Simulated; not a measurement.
```
CELL_PARAMETERS angstrom
     -0.01961     8.81964     8.81938
      8.82297    -0.02362     8.82339
      8.81822     8.81889    -0.01886
ATOMIC_POSITIONS crystal
  Ga 0.00829 0.99141 0.99161
  Ga 0.99612 0.99505 0.34569
  Ga 0.01049 0.99583 0.66362
  Ga 0.99623 0.34426 0.99597
  Ga 0.99657 0.32990 0.32963
  Ga 0.99673 0.32919 0.67854
  Ga 0.00037 0.66673 0.00022
  Ga 0.99644 0.67770 0.32963
  Ga 0.99964 0.66767 0.66615
  Ga 0.34117 0.99147 0.99195
  Ga 0.32448 0.99173 0.34111
  Ga 0.32945 0.99608 0.67727
  Ga 0.32495 0.34215 0.00693
  Ga 0.33866 0.33762 0.31908
  Ga 0.32438 0.32408 0.67564
  Ga 0.33279 0.66818 0.99890
  Ga 0.32903 0.67817 0.32991
  Ga 0.32864 0.67785 0.66307
  Ga 0.67012 0.98686 0.00602
  Ga 0.67538 0.99146 0.34118
  Ga 0.66299 0.99600 0.66330
  Ga 0.66348 0.34507 0.99507
  Ga 0.67707 0.32948 0.33030
  Ga 0.67518 0.34101 0.65876
  Ga 0.66611 0.66640 0.00031
  Ga 0.66716 0.66727 0.33245
  Ga 0.66702 0.66752 0.66657
  Sb 0.08320 0.08290 0.08386
  As 0.08074 0.08154 0.41921
  As 0.08554 0.08119 0.74987
  As 0.07930 0.42043 0.08354
  Sb 0.08104 0.41808 0.41684
  As 0.07917 0.41909 0.75227
  As 0.08528 0.74838 0.08170
  As 0.08153 0.75195 0.41856
  As 0.08334 0.75049 0.75014
  Sb 0.41391 0.08235 0.08512
  Sb 0.41721 0.08001 0.41896
  As 0.41678 0.07865 0.74996
  As 0.41718 0.42388 0.07744
  Sb 0.41762 0.41827 0.41600
  Sb 0.41533 0.42003 0.74906
  As 0.41821 0.74824 0.08188
  As 0.41641 0.75008 0.41700
  As 0.41651 0.75058 0.75102
  Sb 0.75236 0.08373 0.08343
  As 0.75203 0.08127 0.41918
  Sb 0.75272 0.08172 0.74807
  As 0.75008 0.42026 0.08187
  As 0.75234 0.41853 0.41287
  As 0.75066 0.42125 0.74929
  As 0.75229 0.74402 0.08503
  As 0.75061 0.74816 0.41862
  As 0.74966 0.74878 0.75034
```

The mixing enthalpy is taken against the end members in the zinc blende type, relaxed in the same cell and mesh.

The numbers are results of PBE (plane waves to 420 eV, PAW), not measurements. Scalar-relativistic, without spin–orbit coupling; with elements this heavy it can move edges by tenths of an eV. Its k-point mesh 2×2×2 shifted by 0.5, 0.5, 0.5, Fermi–Dirac width 0.01 eV.

### Question
Give the composition and order of this alloy cell, and its volume, bond lengths, mixing enthalpy and gap.

### Answer
A 54-atom cell of Ga(As,Sb) started in the zinc blende structure, site fractions As 0.704, Sb 0.296, short-range order -0.04 among the nearest mixed sites (0 is random, a negative value favours unlike neighbours), space group P1 at the end.
| Property | Value |
|---|---|
| volume per atom | 25.51 Å³ |
| As–Ga bonds (within 1.22 times the sum of covalent radii) | 2.513 Å on average, from 2.466 to 2.558 (76) |
| Ga–Sb bonds (within 1.22 times the sum of covalent radii) | 2.640 Å on average, from 2.613 to 2.671 (32) |
| mixing enthalpy per site of the mixed sublattice | 45 meV |
| departure of the mean lattice parameter from Vegard's line | under 0.15 %, inside the noise of the relaxations |
| PBE gap over the mesh and listed points off it | 0.05 eV, but not a true band gap: PBE puts the s-like conduction state below the top valence states at Γ (inverted order), and the 0.05 eV is only the splitting of these p-like states in the disordered cell |
